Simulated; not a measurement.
Cell of zinc-blende GaSb (0 0 1) on cubic CsPbBr3 (0 0 1) (film strained to the substrate, started from cuts of the bulks; gap by band count only 0.02 eV on the k-point mesh, less than the smearing width; slabs Cs2Pb3Br8 and Ga8Sb8, which can lie off the formulas; started ferromagnetic, the moments vanishing), with its geometry taken from a PBE run:

```xyz
29
Lattice="5.9988 0.0024 0.1218 0.0018 5.9965 -0.2146 0.5766 -0.5093 29.5702" Properties=species:S:1:pos:R:3 pbc="T T T"
Cs     0.0429     5.5393     4.6900
Pb     2.9482     2.1888     1.0264
Br    -0.0316     2.2470     0.8700
Br     2.8326     5.1593     0.7480
Br     2.8831     2.2947     3.7918
Cs    -0.5109     5.5845    11.2377
Pb     2.9545     2.5828     7.5410
Br    -0.0456     2.6036     6.9012
Br     2.9962     5.5605     6.8605
Br     2.9419     2.6638    10.3103
Pb     2.5630     2.7596    14.0407
Br    -0.4629     2.6479    13.4549
Br     2.4607     5.6672    13.3834
Ga     3.7543     4.4265    21.5896
Ga     0.6693     1.3573    21.9317
Ga     0.7164     4.3442    18.4553
Ga     3.8439     1.2206    18.6326
Ga     4.1987     5.1793    27.8697
Ga    -0.0104     0.9670    27.9895
Ga     0.7449     4.4555    24.8664
Ga     3.5946     1.6136    25.0364
Sb     2.1596    -0.0654    20.2905
Sb     5.3413     2.7543    20.2556
Sb     4.8832    -0.7030    17.0534
Sb     2.8252     3.2465    17.1148
Sb     2.1264     0.0951    26.6935
Sb     5.1812     3.0413    26.6544
Sb     5.1167    -0.0959    23.6418
Sb     2.2314     2.9963    23.2778
```
Starting moments (μB, in the order of the record's atoms Cs Pb Br Br Br Cs Pb Br Br Br Pb Br Br Ga Ga Ga Ga Ga Ga Ga Ga Sb Sb Sb Sb Sb Sb Sb Sb): 0.0 0.5 0.5 0.5 0.0 0.0 0.0 0.0 0.0 0.0 0.5 0.5 0.5 0.0 0.0 0.0 0.0 0.5 0.5 0.0 0.0 0.0 0.0 0.5 0.5 0.0 0.0 0.0 0.0.

Calculation: PBE (plane waves to 420 eV, PAW). Scalar-relativistic, without spin–orbit coupling. Its k-point mesh 4×4×1, Fermi–Dirac width 0.05 eV.

Give the plane-averaged electrostatic potential energy of an electron along the normal (the smooth PAW potential), about its mean over the cell.

(z (Å), V (eV)): (0.000, 2.12); (0.295, -2.05); (0.443, -4.72); (0.738, -8.28); (1.033, -8.73); (1.181, -7.87); (1.476, -4.20); (1.771, 0.32); (1.918, 1.92); (2.214, 3.69); (2.509, 4.32); (2.656, 4.39); (2.952, 3.99); (3.247, 2.30); (3.394, 1.27); (3.689, -0.29); (3.985, -1.18); (4.132, -1.27); (4.427, -0.41); (4.722, 0.63); (4.870, 0.87); (5.165, 1.34); (5.460, 1.97); (5.608, 2.38); (5.903, 3.06); (6.198, 2.16); (6.346, 0.53); (6.641, -3.67); (6.936, -6.88); (7.084, -7.40); (7.379, -5.93); (7.674, -2.29); (7.969, 0.41); (8.117, 1.33); (8.412, 3.35); (8.707, 4.69); (8.855, 4.98); (9.150, 5.18); (9.445, 4.82); (9.592, 4.20); (9.888, 2.20); (10.183, 0.58); (10.330, 0.06); (10.626, -0.49); (10.921, 0.18); (11.068, 0.79); (11.363, 1.49); (11.659, 1.90); (11.806, 2.16); (12.101, 2.84); (12.396, 3.58); (12.544, 3.65); (12.839, 1.74); (13.134, -2.47); (13.282, -4.54); (13.577, -6.84); (13.872, -5.81); (14.020, -4.22); (14.315, -0.48); (14.610, 1.84); (14.758, 2.86); (15.053, 4.74); (15.348, 5.43); (15.496, 5.47); (15.791, 5.01); (16.086, 3.52); (16.233, 2.43); (16.529, 0.34); (16.824, -0.93); (16.971, -1.23); (17.266, -1.28); (17.562, -0.79); (17.709, -0.53); (18.004, -0.19); (18.299, 0.01); (18.447, 0.03); (18.742, 0.16); (19.037, 0.43); (19.185, 0.48); (19.480, 0.09); (19.775, -0.84); (19.923, -1.21); (20.218, -1.57); (20.513, -1.42); (20.661, -1.18); (20.956, -0.54); (21.251, 0.02); (21.399, 0.06); (21.694, -0.06); (21.989, -0.05); (22.284, 0.07); (22.432, 0.00); (22.727, -0.59); (23.022, -1.34); (23.170, -1.63); (23.465, -1.82); (23.760, -1.51); (23.907, -1.19); (24.203, -0.61); (24.498, -0.37); (24.645, -0.36); (24.940, -0.44); (25.236, -0.34); (25.383, -0.22); (25.678, -0.21); (25.973, -0.83); (26.121, -1.33); (26.416, -2.12); (26.711, -2.48); (26.859, -2.52); (27.154, -2.55); (27.449, -2.15); (27.597, -1.67); (27.892, -0.93); (28.187, -0.31); (28.335, 0.13); (28.630, 1.45); (28.925, 2.93); (29.073, 3.24); (29.368, 2.90)
